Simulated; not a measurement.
We consider cubic perovskite BaLiF₃, described by PBE-D3(BJ) (plane waves, PAW).

Numerical settings: plane-wave cutoff 520 eV, scalar-relativistic PAW data made under PBE.

Computed at the level's own relaxed cell.

### Question
Estimate the equilibrium volume per atom and lattice constant a that the calculation returns.

### Answer

- equilibrium volume per atom = 12.77 Å³/atom
- lattice constant a = 3.997 Å

Note: the relaxation could not lower the start's symmetry, so the cell can be a saddle point above a distorted one.

Spin–orbit coupling is not included.

Cost on a shared machine: roughly 40 core-seconds.
